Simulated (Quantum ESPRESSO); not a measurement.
Quantum ESPRESSO run on Ba₂Cd₂Sb₃ (C2/m, 14 atoms in the cell): self-consistent single point

Method: LDA (PZ), GBRV 1.5 ultrasoft (LDA) pseudopotentials (plane waves; Quantum ESPRESSO).

This input was run:

```fortran
&control
 calculation = 'scf',
 prefix = 'ba2cd2sb3',
 outdir = './work',
 pseudo_dir = './',
 tprnfor = .true.,
 tstress = .true.,
/
&system
 ibrav = 0,
 nat = 14,
 ntyp = 3,
 ecutwfc = 40,
 ecutrho = 200,
 occupations = 'smearing',
 smearing = 'fd',
 degauss = 0.0073499,
/
&electrons
 conv_thr = 1.0d-10,
/
ATOMIC_SPECIES
Ba   137.3270  ba_lda_v1.uspp.F.UPF
Cd   112.4140  cd_lda_v1.uspp.F.UPF
Sb   121.7600  sb_lda_v1.4.uspp.F.UPF
CELL_PARAMETERS angstrom
   9.1637650000    -2.4439450000     0.0000000000
   9.1637650000     2.4439450000     0.0000000000
  -8.1157320000     0.0000000000    10.8667410000
ATOMIC_POSITIONS alat
Ba   -0.0565136355    0.0000000000    0.7593147636
Ba    1.1332460136    0.0000000000    0.3864748299
Ba    0.7218295097    0.0000000000    0.0639121435
Ba    0.3549028684    0.0000000000    1.0818774499
Cd   -0.1861469669    0.0000000000    0.3558249582
Cd    1.2628793450    0.0000000000    0.7899646352
Cd    0.4937273385    0.0000000000    0.3964775730
Cd    0.5830050395    0.0000000000    0.7493120204
Sb    0.0476672067    0.0000000000    0.1430976623
Sb    1.0290651713    0.0000000000    1.0026919311
Sb   -0.3888515920    0.0000000000    0.9193701119
Sb    1.4655839701    0.0000000000    0.2264194816
Sb    0.2859619014    0.0000000000    0.6222210387
Sb    0.7907704767    0.0000000000    0.5235685547
K_POINTS automatic
4 4 2  0 0 0
```

The program printed (abridged):

```
     Message from routine setup:
     using ibrav=0 with symmetry is DISCOURAGED, use correct ibrav instead
     G-vector sticks info
     --------------------
     sticks:   dense  smooth     PW     G-vecs:    dense   smooth      PW
     Sum        2537    2035    603               156883   112261   17949

     bravais-lattice index     =            0
     lattice parameter (alat)  =      17.9223  a.u.
     unit-cell volume          =    3284.6665 (a.u.)^3
     number of atoms/cell      =           14
     number of atomic types    =            3
     number of electrons       =       178.00
     number of Kohn-Sham states=          107
     kinetic-energy cutoff     =      40.0000  Ry
     charge density cutoff     =     200.0000  Ry
     scf convergence threshold =      1.0E-10
     mixing beta               =       0.7000
     number of iterations used =            8  plain     mixing
     Exchange-correlation=  SLA  PZ   NOGX NOGC
                           (   1   1   0   0   0   0   0)

     crystal axes: (cart. coord. in units of alat)
               a(1) = (   0.966228  -0.257690   0.000000 )
               a(2) = (   0.966228   0.257690   0.000000 )
               a(3) = (  -0.855723   0.000000   1.145790 )

     reciprocal axes: (cart. coord. in units 2 pi/alat)
               b(1) = (  0.517476 -1.940318  0.386473 )
               b(2) = (  0.517476  1.940318  0.386473 )
               b(3) = ( -0.000000  0.000000  0.872761 )

     ./ba_lda_v1.uspp.F.UPF
     Pseudo is Ultrasoft + core correction, Zval = 10.0
     Using radial grid of  907 points,  7 beta functions with:
     Q(r) pseudized with  6 coefficients,  rinner =    1.700   1.700   1.700
                                                       1.700   1.700   1.700
                                                       1.700

     ./cd_lda_v1.uspp.F.UPF
     Pseudo is Ultrasoft + core correction, Zval = 12.0
   [... lines left out ...]
        k(    3) = (   0.1293691   0.4850796   0.0966182), wk =   0.2500000
        k(    4) = (   0.1293691   0.4850796  -0.3397621), wk =   0.2500000
        k(    5) = (  -0.2587382  -0.9701592  -0.1932364), wk =   0.1250000
        k(    6) = (  -0.2587382  -0.9701592  -0.6296167), wk =   0.1250000
        k(    7) = (   0.2587382   0.0000000   0.1932364), wk =   0.1250000
        k(    8) = (   0.2587382   0.0000000  -0.2431439), wk =   0.1250000
        k(    9) = (  -0.1293691  -1.4552389  -0.0966182), wk =   0.2500000
        k(   10) = (  -0.1293691  -1.4552389  -0.5329985), wk =   0.2500000
        k(   11) = (   0.0000000  -0.9701592   0.0000000), wk =   0.1250000
        k(   12) = (   0.0000000  -0.9701592  -0.4363803), wk =   0.1250000
        k(   13) = (  -0.5174763   0.0000000  -0.3864728), wk =   0.0625000
        k(   14) = (  -0.5174763   0.0000000  -0.8228531), wk =   0.0625000

     Dense  grid:   156883 G-vectors     FFT dimensions: (  81,  81, 120)

     Smooth grid:   112261 G-vectors     FFT dimensions: (  75,  75, 108)

     Initial potential from superposition of free atoms

     starting charge     169.9490, renormalised to     178.0000

     negative rho (up, down):  4.960E-01 0.000E+00
     Self-consistent Calculation

     iteration #  1     ecut=    40.00 Ry     beta= 0.70
     Davidson diagonalization with overlap
     ethr =  1.00E-02,  avg # of iterations =  2.4

     negative rho (up, down):  4.401E-01 0.000E+00

     total energy              =   -1846.10666388 Ry
     estimated scf accuracy    <       3.94865217 Ry

     iteration #  2     ecut=    40.00 Ry     beta= 0.70
     Davidson diagonalization with overlap
     ethr =  2.22E-03,  avg # of iterations =  2.1

     negative rho (up, down):  4.422E-01 0.000E+00

     total energy              =   -1847.31143845 Ry
     estimated scf accuracy    <       1.14583195 Ry

     iteration #  3     ecut=    40.00 Ry     beta= 0.70
     Davidson diagonalization with overlap
     ethr =  6.44E-04,  avg # of iterations =  2.3

     negative rho (up, down):  4.422E-01 0.000E+00

     total energy              =   -1847.52555536 Ry
     estimated scf accuracy    <       0.24610755 Ry

   [... 9 blocks of this kind left out ...]

     iteration # 13     ecut=    40.00 Ry     beta= 0.70
     Davidson diagonalization with overlap
     ethr =  3.94E-12,  avg # of iterations =  4.4

     negative rho (up, down):  4.414E-01 0.000E+00

     total energy              =   -1847.59413655 Ry
     estimated scf accuracy    <          6.0E-10 Ry

     iteration # 14     ecut=    40.00 Ry     beta= 0.70
     Davidson diagonalization with overlap
     ethr =  3.39E-13,  avg # of iterations =  3.3

     negative rho (up, down):  4.414E-01 0.000E+00
     End of self-consistent calculation

          k = 0.0000 0.0000 0.0000 ( 14023 PWs)   bands (ev):

   -20.3420 -20.2553 -20.2079 -20.1939 -20.1701 -20.1645 -20.1636 -20.1628
   -20.1628 -20.1487 -20.1405 -20.1370 -20.1272 -20.1270 -20.1253 -20.1253
   -20.0899 -20.0856 -20.0843 -20.0718 -19.9796 -19.9746 -19.9171 -19.9076
   -19.9024 -19.8960 -19.8959 -19.8916 -19.8781 -19.8780 -19.8576 -19.8571
   -19.8515 -19.8447  -5.3532  -5.3094  -5.2633  -5.1913  -5.1147  -5.1081
    -5.0958  -5.0904  -5.0819  -5.0714  -5.0413  -5.0149  -1.8397  -1.5045
    -1.4932  -1.2220  -1.2184  -0.6959  -0.5768  -0.5660  -0.5255  -0.5155
    -0.5053  -0.5004  -0.4467  -0.4121  -0.4072  -0.4047  -0.3394  -0.3365
    -0.2836  -0.2468  -0.2428  -0.2380  -0.1057   0.3344   0.4364   0.4500
     4.0384   4.1860   4.4402   5.0271   5.2056   5.9932   6.2039   6.5645
     6.7073   6.7711   7.0974   7.1626   7.2429   7.2480   7.6934   7.7139
     7.9438   8.6168   8.9368   9.0104   9.0938   9.3961   9.8560   9.9396
    10.0465  10.2001  10.3898  10.4150  10.5443  10.7320  11.1602  11.2107
    11.3614  11.3914  11.3948

          k = 0.0000 0.0000-0.4364 ( 14042 PWs)   bands (ev):

   -20.3420 -20.2553 -20.2079 -20.1939 -20.1685 -20.1660 -20.1636 -20.1628
   -20.1628 -20.1487 -20.1406 -20.1370 -20.1272 -20.1270 -20.1253 -20.1253
   -20.0899 -20.0854 -20.0843 -20.0719 -19.9796 -19.9745 -19.9174 -19.9095
   -19.8975 -19.8960 -19.8959 -19.8949 -19.8781 -19.8780 -19.8573 -19.8572
   -19.8488 -19.8472  -5.3429  -5.3316  -5.2247  -5.1584  -5.1561  -5.1212
    -5.1009  -5.0864  -5.0770  -5.0665  -5.0450  -5.0299  -1.7248  -1.6044
    -1.4847  -1.2358  -1.2161  -0.6793  -0.5766  -0.5655  -0.5407  -0.5260
    -0.5153  -0.4973  -0.4725  -0.4444  -0.4126  -0.4035  -0.3929  -0.3364
    -0.3095  -0.2427  -0.2380  -0.2248   0.0028   0.3186   0.3582   0.5978
     3.9404   4.0853   4.3209   5.3092   5.4480   6.1464   6.2176   6.3169
     6.5205   6.7813   6.8002   7.2951   7.3552   7.3730   7.4083   7.8601
     8.2180   8.4890   8.6393   8.9620   9.0051   9.5319   9.7062   9.9295
    10.2678  10.4461  10.5325  10.8553  10.8693  10.9056  10.9216  10.9388
   [... lines left out ...]
     the Fermi energy is     8.2399 ev
!    total energy              =   -1847.59413655 Ry
   [... lines left out ...]
     atom    3 type  1   force =    -0.00029165    0.00000000    0.00450421
     atom    4 type  1   force =     0.00029165    0.00000000   -0.00450421
     atom    5 type  2   force =     0.00045993    0.00000000   -0.00195605
     atom    6 type  2   force =    -0.00045993    0.00000000    0.00195605
     atom    7 type  2   force =     0.00045074    0.00000000    0.00081429
     atom    8 type  2   force =    -0.00045074    0.00000000   -0.00081429
     atom    9 type  3   force =    -0.00434713    0.00000000   -0.00011327
     atom   10 type  3   force =     0.00434713    0.00000000    0.00011327
     atom   11 type  3   force =    -0.00258167    0.00000000   -0.00422535
     atom   12 type  3   force =     0.00258167    0.00000000    0.00422535
     atom   13 type  3   force =     0.00228717    0.00000000    0.00048723
     atom   14 type  3   force =    -0.00228717    0.00000000   -0.00048723

     Total force =     0.012688     Total SCF correction =     0.000044

     negative rho (up, down):  4.414E-01 0.000E+00
          total   stress  (Ry/bohr**3)                   (kbar)     P=      -32.71
  -0.00022902   0.00000000   0.00000222          -33.69        0.00        0.33
  -0.00000000  -0.00021621   0.00000000           -0.00      -31.81        0.00
   0.00000222   0.00000000  -0.00022194            0.33        0.00      -32.65

   JOB DONE.
```

The run converged in 14 iterations.

The starting cell comes from a database of computed structures (which also holds hypothetical and non-ambient phases and stackings), without a prior relaxation at this level. With a pressure of about -3 GPa the cell is away from its equilibrium volume at this level. The run gives no clean gap (levels at the Fermi energy touch, overlap or are partly filled at this smearing), which alone does not show that the compound is a metal.

Cost on one core of a shared machine: roughly 30 min.
